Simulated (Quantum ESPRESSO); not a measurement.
Output of a Quantum ESPRESSO run (abridged):

```
     G-vector sticks info
     --------------------
     sticks:   dense  smooth     PW     G-vecs:    dense   smooth      PW
     Sum        4081    2053    583               172575    61143    9185

     bravais-lattice index     =            2
     lattice parameter (alat)  =      19.2481  a.u.
     unit-cell volume          =    1782.8009 (a.u.)^3
     number of atoms/cell      =           22
     number of atomic types    =            3
     number of electrons       =       188.00
     number of Kohn-Sham states=          113
     kinetic-energy cutoff     =      40.0000  Ry
     charge density cutoff     =     320.0000  Ry
     scf convergence threshold =      1.0E-10
     mixing beta               =       0.5000
     number of iterations used =            8  plain     mixing
     Exchange-correlation= SLA  PW   PSX  PSC
                           (   1   4  10   8   0   0   0)

     crystal axes: (cart. coord. in units of alat)
               a(1) = (  -0.500000   0.000000   0.500000 )
               a(2) = (   0.000000   0.500000   0.500000 )
               a(3) = (  -0.500000   0.500000   0.000000 )

     reciprocal axes: (cart. coord. in units 2 pi/alat)
               b(1) = ( -1.000000 -1.000000  1.000000 )
               b(2) = (  1.000000  1.000000  1.000000 )
               b(3) = ( -1.000000  1.000000 -1.000000 )

     ./y_pbesol_v1.4.uspp.F.UPF
     Pseudo is Ultrasoft + core correction, Zval = 11.0
     Using radial grid of  885 points,  6 beta functions with:
     Q(r) pseudized with  8 coefficients,  rinner =    1.200   1.200   1.200
                                                       1.200   1.200

     ./ir_pbesol_v1.2.uspp.F.UPF
     Pseudo is Ultrasoft + core correction, Zval = 15.0
     Using radial grid of  983 points,  7 beta functions with:
     Q(r) pseudized with  8 coefficients,  rinner =    1.400   1.400   1.400
   [... lines left out ...]
        18        O      tau(  18) = (  0.4629300  0.0370700  0.4629300  )
        19        O      tau(  19) = (  0.7870700  0.2129300  0.7870700  )
        20        O      tau(  20) = (  0.0370700  0.4629300  0.0370700  )
        21        O      tau(  21) = (  0.7500000  0.7500000  0.7500000  )
        22        O      tau(  22) = (  0.5000000  0.5000000  0.5000000  )

     number of k points=     6  Gaussian smearing, width (Ry)=  0.0037
                       cart. coord. in units 2pi/alat
        k(    1) = (  -0.1666667   0.1666667   0.1666667), wk =   0.0740741
        k(    2) = (   0.5000000  -0.5000000   0.8333333), wk =   0.2222222
        k(    3) = (   0.1666667  -0.1666667   0.5000000), wk =   0.2222222
        k(    4) = (  -0.1666667  -1.1666667   0.1666667), wk =   0.2222222
        k(    5) = (  -0.5000000  -0.8333333  -0.1666667), wk =   0.2222222
        k(    6) = (   0.5000000  -0.5000000  -0.5000000), wk =   0.0370370

     Dense  grid:   172575 G-vectors     FFT dimensions: (  80,  80,  80)

     Smooth grid:    61143 G-vectors     FFT dimensions: (  60,  60,  60)

     Initial potential from superposition of free atoms

     starting charge     185.9834, renormalised to     188.0000

     negative rho (up, down):  7.782E-01 6.801E-01
     Self-consistent Calculation

     iteration #  1     ecut=    40.00 Ry     beta= 0.50
     Davidson diagonalization with overlap

---- Real-time Memory Report at c_bands before calling an iterative solver
           789 MiB given to the printing process from OS
           356 MiB allocation reported by mallinfo(arena+hblkhd)
------------------
     ethr =  1.00E-02,  avg # of iterations =  2.0

     negative rho (up, down):  6.781E-01 5.752E-01

     total energy              =   -1545.09264975 Ry
     estimated scf accuracy    <      11.49396239 Ry

     total magnetization       =     4.00 Bohr mag/cell
     absolute magnetization    =     4.27 Bohr mag/cell

     iteration #  2     ecut=    40.00 Ry     beta= 0.50
     Davidson diagonalization with overlap

---- Real-time Memory Report at c_bands before calling an iterative solver
          1032 MiB given to the printing process from OS
           381 MiB allocation reported by mallinfo(arena+hblkhd)
------------------
     ethr =  6.11E-03,  avg # of iterations =  4.0

   [... lines left out ...]
     atom   4 (R=0.089)  charge=  7.0740  magn=  0.0041
     atom   5 (R=0.081)  charge=  9.8183  magn=  0.1957
     atom   6 (R=0.081)  charge=  9.8183  magn=  0.1957
     atom   7 (R=0.081)  charge=  9.8183  magn=  0.1957
     atom   8 (R=0.081)  charge=  9.8183  magn=  0.1957
     atom   9 (R=0.081)  charge=  5.5195  magn=  0.0336
     atom  10 (R=0.081)  charge=  5.5195  magn=  0.0336
     atom  11 (R=0.081)  charge=  5.5195  magn=  0.0336
     atom  12 (R=0.081)  charge=  5.5195  magn=  0.0336
     atom  13 (R=0.081)  charge=  5.5195  magn=  0.0336
     atom  14 (R=0.081)  charge=  5.5195  magn=  0.0336
     atom  15 (R=0.081)  charge=  5.5195  magn=  0.0336
     atom  16 (R=0.081)  charge=  5.5195  magn=  0.0336
     atom  17 (R=0.081)  charge=  5.5195  magn=  0.0336
     atom  18 (R=0.081)  charge=  5.5195  magn=  0.0336
     atom  19 (R=0.081)  charge=  5.5195  magn=  0.0336
     atom  20 (R=0.081)  charge=  5.5195  magn=  0.0336
     atom  21 (R=0.081)  charge=  5.5901  magn=  0.0003
     atom  22 (R=0.081)  charge=  5.5901  magn=  0.0003
     End of self-consistent calculation

 ------ SPIN UP ------------

          k =-0.1667 0.1667 0.1667 (  7628 PWs)   bands (ev):

   -37.4313 -37.4313 -37.4279 -37.4275 -37.4275 -37.4150 -37.4150 -37.4141
   -36.9346 -36.9091 -36.9077 -36.9077 -29.1554 -29.0988 -29.0957 -29.0957
   -10.6850  -9.6511  -9.6437  -9.6437  -9.6037  -9.6037  -9.2333  -9.1496
    -9.1496  -9.1116  -9.1116  -9.1060  -7.1791  -6.4741  -6.4184  -6.4184
    -6.0214  -6.0214  -5.6907  -5.4192  -5.4192  -5.3839  -5.3527  -5.3527
    -5.2586  -3.6296   4.2997   4.2997   4.4473   5.0661   5.0989   5.0989
     5.4957   5.5444   5.5444   6.1040   6.6330   6.6330   7.1306   7.1332
     7.1332   7.2524   7.4331   7.4331   7.7424   8.0262   8.0779   8.0779
     8.1694   8.1694   8.3345   8.6206   8.6206   8.6386   8.8238   9.0612
     9.0612   9.2057   9.2057   9.4028   9.4028   9.4527   9.5499   9.6602
     9.6602   9.8691   9.8691   9.8701  10.8866  10.8866  11.3449  11.3580
    11.3580  11.4935  11.5998  11.7208  11.7208  12.4047  12.4047  12.4520
    14.5720  14.5720  15.1552  15.1717  15.1717  16.0966  16.1765  16.1765
    16.6600  16.7361  16.7361  16.7851  16.7851  17.0134  18.1749  18.1750
    18.3200

     occupation numbers
     1.0000   1.0000   1.0000   1.0000   1.0000   1.0000   1.0000   1.0000
     1.0000   1.0000   1.0000   1.0000   1.0000   1.0000   1.0000   1.0000
     1.0000   1.0000   1.0000   1.0000   1.0000   1.0000   1.0000   1.0000
     1.0000   1.0000   1.0000   1.0000   1.0000   1.0000   1.0000   1.0000
     1.0000   1.0000   1.0000   1.0000   1.0000   1.0000   1.0000   1.0000
     1.0000   1.0000   1.0000   1.0000   1.0000   1.0000   1.0000   1.0000
     1.0000   1.0000   1.0000   1.0000   1.0000   1.0000   1.0000   1.0000
     1.0000   1.0000   1.0000   1.0000   1.0000   1.0000   1.0000   1.0000
     1.0000   1.0000   1.0000   1.0000   1.0000   1.0000   1.0000   1.0000
     1.0000   1.0000   1.0000   1.0000   1.0000   1.0000   1.0000   1.0000
     1.0000   1.0000   1.0000   1.0000   1.0000   1.0000   1.0000   1.0000
     1.0000   1.0000   1.0000   1.0000   1.0000   0.9999   0.9999   0.9943
   [... lines left out ...]
     the Fermi energy is    12.5415 ev
!    total energy              =   -1549.87856050 Ry
     total magnetization       =     1.57 Bohr mag/cell
     absolute magnetization    =     1.69 Bohr mag/cell
   [... lines left out ...]
     atom   11 type  3   force =     0.00000000    0.00000000    0.00719240
     atom   12 type  3   force =     0.00000000    0.00000000    0.00719240
     atom   13 type  3   force =     0.00000000   -0.00719240    0.00000000
     atom   14 type  3   force =     0.00000000   -0.00719240    0.00000000
     atom   15 type  3   force =     0.00000000    0.00719240    0.00000000
     atom   16 type  3   force =     0.00000000    0.00719240    0.00000000
     atom   17 type  3   force =     0.00719240    0.00000000    0.00000000
     atom   18 type  3   force =     0.00719240    0.00000000   -0.00000000
     atom   19 type  3   force =    -0.00719240    0.00000000   -0.00000000
     atom   20 type  3   force =    -0.00719240   -0.00000000    0.00000000
     atom   21 type  3   force =     0.00000000    0.00000000    0.00000000
     atom   22 type  3   force =     0.00000000    0.00000000    0.00000000

     Total force =     0.024915     Total SCF correction =     0.000002

     negative rho (up, down):  6.498E-01 6.079E-01
          total   stress  (Ry/bohr**3)                   (kbar)     P=      -48.03
  -0.00032648   0.00000000   0.00000000          -48.03        0.00        0.00
   0.00000000  -0.00032648  -0.00000000            0.00      -48.03       -0.00
   0.00000000  -0.00000000  -0.00032648            0.00       -0.00      -48.03

   JOB DONE.
```

**Question.** Reconstruct the input of this run.

**Answer.** Other spellings and defaults could give the same log, and not every line can be read from it. The input that was run (DFT, PBEsol, plane waves, GBRV 1.5 ultrasoft (PBESOL) pseudopotentials):

```fortran
&CONTROL
 calculation = 'scf',
 prefix = 'run',
 outdir = './tmp',
 pseudo_dir = './',
 verbosity = 'high',
 tprnfor = .true.,
 tstress = .true.,
/
&SYSTEM
 ibrav = 2,
 celldm(1) = 19.24808890,
 nat = 22,
 ntyp = 3,
 ecutwfc = 40,
 ecutrho = 320,
 occupations = 'smearing',
 smearing = 'gauss',
 degauss = 0.0036749,
 nspin = 2,
 starting_magnetization(2) = 0.067,
/
&ELECTRONS
 conv_thr = 1e-10,
 mixing_beta = 0.5,
/
ATOMIC_SPECIES
Y     88.9058  y_pbesol_v1.4.uspp.F.UPF
Ir   192.2170  ir_pbesol_v1.2.uspp.F.UPF
O     15.9990  o_pbesol_v1.2.uspp.F.UPF
ATOMIC_POSITIONS {angstrom}
Y    -3.81961875    6.36603125    3.81961875
Y    -3.81961875    3.81961875    6.36603125
Y    -6.36603125    3.81961875    3.81961875
Y    -6.36603125    6.36603125    6.36603125
Ir   -3.81961875    1.27320625    3.81961875
Ir   -3.81961875    3.81961875    1.27320625
Ir   -1.27320625    3.81961875    3.81961875
Ir   -1.27320625    1.27320625    1.27320625
O    -5.09282500    5.09282500    2.16883046
O    -2.54641250    2.54641250    4.71524295
O    -5.09282500    5.09282500    8.01681955
O    -2.54641250    2.54641250    0.37758205
O    -5.09282500    2.16883046    5.09282500
O    -2.54641250    4.71524295    2.54641250
O    -5.09282500    8.01681955    5.09282500
O    -2.54641250    0.37758205    2.54641250
O    -2.16883046    5.09282500    5.09282500
O    -4.71524295    2.54641250    2.54641250
O    -8.01681955    5.09282500    5.09282500
O    -0.37758205    2.54641250    2.54641250
O    -7.63923750    7.63923750    7.63923750
O    -5.09282500    5.09282500    5.09282500
K_POINTS {automatic}
3 3 3  1 1 1
```

The starting cell comes from a database of computed structures (which also holds hypothetical and non-ambient phases and stackings), without a prior relaxation at this level. The run is ferromagnetic, without spin–orbit coupling or a Hubbard U, both of which matter for iridates. The total moment fell from 4.00 to 1.57 Bohr magnetons per cell, and another magnetic order may lie lower. With a pressure of about -5 GPa the cell is away from its equilibrium volume at this level.
